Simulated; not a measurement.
CsSnI3, response to strain

The parent structure is CsSnI3 in the cubic perovskite structure (space group Pm-3m, No. 221; a = 6.131 Å).

Strains are applied to the cell and any free atomic positions relax.

Method: PBEsol/PAW, scalar-relativistic without spin-orbit coupling.

Notes on the quantities. energy relative to the base: free energy F.

```
change                    pressure  volume per atom  energy relative to the base
------------------------  --------  ---------------  ---------------------------
base                       0.0 GPa         46.08 Å³                   0 meV/atom
isotropic strain −3.00 %   2.1 GPa         42.06 Å³                 +24 meV/atom
isotropic strain −2.40 %   1.6 GPa         42.84 Å³                 +15 meV/atom
isotropic strain −1.80 %   1.1 GPa         43.64 Å³                +8.1 meV/atom
isotropic strain −1.20 %   0.7 GPa         44.44 Å³                          [?]
isotropic strain −0.60 %       [?]         45.26 Å³                          [?]
```

### Question
Some entries are withheld; estimate them.

### Answer

- isotropic strain −1.20 %, energy relative to the base: +3.5 meV/atom
- isotropic strain −0.60 %, pressure: 0.3 GPa
- isotropic strain −0.60 %, energy relative to the base: +0.9 meV/atom

Whether these cells are dynamically stable was not tested. All final runs are without spin polarisation. Many cubic perovskites are stable only at high temperature; tilts and polar distortions were not tested.
